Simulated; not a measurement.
## A computed series for BaZrO3: response to strain

Take BaZrO$_{3}$ in the cubic perovskite structure (space group Pm-3m, No. 221) as the base.

```xyz
5
Lattice="4.2272 0.0000 0.0000 0.0000 4.2272 0.0000 0.0000 0.0000 4.2272" Properties=species:S:1:pos:R:3 pbc="T T T"
Ba     0.0000     0.0000     0.0000
Zr     2.1136     2.1136     2.1136
O      2.1136     0.0000     2.1136
O      0.0000     2.1136     2.1136
O      2.1136     2.1136     0.0000
```

Strains are applied to the cell and any free atomic positions relax.

Method: Kohn–Sham DFT with the PBE functional, run with PAW and 420 eV plane waves, spin-orbit coupling left out.

Candidates:
(a) isotropic strain −3.00 %
(b) isotropic strain −1.20 %
(c) isotropic strain −1.80 %
(d) isotropic strain −0.60 %

Notes on the quantities. energy relative to the base: free energy F.

Q: Order them by energy relative to the base, highest first.

A: (a) isotropic strain −3.00 % (+63 meV/atom), (c) isotropic strain −1.80 % (+22 meV/atom), (b) isotropic strain −1.20 % (+9.5 meV/atom), (d) isotropic strain −0.60 % (+2.3 meV/atom)

No phonon test of stability was made.
